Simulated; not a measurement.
Take FeRh in the CsCl type structure (space group Pm-3m, No. 221; a = 2.9652 Å; ferromagnetic; relaxed with 0.1 eV smearing) as the base. Axes: x, y, z lie along the cube axes.

Calculations: DFT with PBEsol, PAW potentials and a 420 eV plane-wave cutoff, without spin-orbit coupling.

One thing is altered: uniaxial strain ε_xx = −2.30 %, all other strain components held at zero, atoms relaxed at fixed cell.

Task: Predict the stress tensor and what it implies for the stiffness.

Result: Stress of the strained cell less that of the base (GPa, compression positive):
```
    7.0     0.0     0.0
    0.0     4.6     0.0
    0.0     0.0     4.6
```

Then −Δσ_ii/ε with ε = -0.0230 gives secant stiffness values (nonlinear terms included at this strain): C11 ≈ 304 GPa, C12 ≈ 199 GPa and C13 ≈ 199 GPa.

As a check, the harmonic strain energy −½ V₀ Δσ:ε is 6.5 meV/atom; the computed energy rise is 6.4 meV/atom.

Other magnetic orders, which the real material may have, were not ruled out. No phonon test of stability was made.
